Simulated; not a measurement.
Band offsets of CaSe less CaS at a (001) junction, both in the rock salt type on the lattice of CaS, plain interfaces, from a 6/6 superlattice relaxed at PBE. Every level ran on that geometry; hybrids on coarser meshes.

Values marked by level come from PBE (plane waves to 420 eV, PAW); HSE06 (plane waves to 420 eV, PAW). Geometries and values that name no level are of the first. No spin–orbit coupling; PBE gaps are too small against experiment. Its k-point mesh 6×6×1, Fermi–Dirac width 0.01 eV. HSE06 ran on meshes of its own (5×5×4, 5×5×3, 4×4×1); its edges and gaps are taken over the mesh and over extra points off it, mostly where PBE has its edges.

```json
[
 {"level": "PBE", "valence offset (eV)": "+0.55", "conduction offset (eV)": "+0.06", "alignment": "–"},
 {"level": "HSE06 edges, PBE line-up", "valence offset (eV)": "(withheld)", "conduction offset (eV)": "(withheld)", "alignment": "–"},
 {"level": "HSE06", "valence offset (eV)": "(withheld)", "conduction offset (eV)": "(withheld)", "alignment": "–"}
]
```

Q: What belongs in the gaps?

A: 
- HSE06 edges, PBE line-up, valence offset (eV): +0.61
- HSE06 edges, PBE line-up, conduction offset (eV): +0.01
- HSE06, valence offset (eV): +0.63
- HSE06, conduction offset (eV): +0.03

Against the last row, PBE's valence offset differs by -0.08 eV and its conduction offset by +0.03 eV (PBE less that row).
